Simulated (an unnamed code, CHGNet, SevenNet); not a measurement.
**PtGa2 (Fm-3m, No. 225, 3 atoms in the cell; start mp-22095): lattice constant a by level of theory**

No measured value is used here.

```tsv
level (code)	value (Å)
CHGNet 0.3.0	6.040
SevenNet-0	6.003
SevenNet-l3i5	6.006
LDA (unnamed code)	5.869
PBE (unnamed code)	6.009
PBEsol (unnamed code)	5.920
r²SCAN (unnamed code)	5.934
```

The crystal itself was run without spin with LDA, PBE, PBEsol, r²SCAN; a magnetic state was not tried in these runs. Density-functional levels without +SOC have no spin–orbit coupling. CHGNet 0.3.0, SevenNet-0, SevenNet-l3i5, LDA, PBE, PBEsol, r²SCAN: the relaxation could not lower the start's symmetry, so the cell can be a saddle point above a distorted one. Cutoffs differ between the levels. The unnamed code's density-functional and Hartree–Fock values are scalar-relativistic unless marked +SOC, with PAW data made under PBE.

Machine-learned potentials (CHGNet 0.3.0, SevenNet-0, SevenNet-l3i5) are trained on DFT data: a solid inside that data is no test of them.

A start named mp-… is a Materials Project structure, which need not be a measured phase.

The unnamed code is a first-principles code.
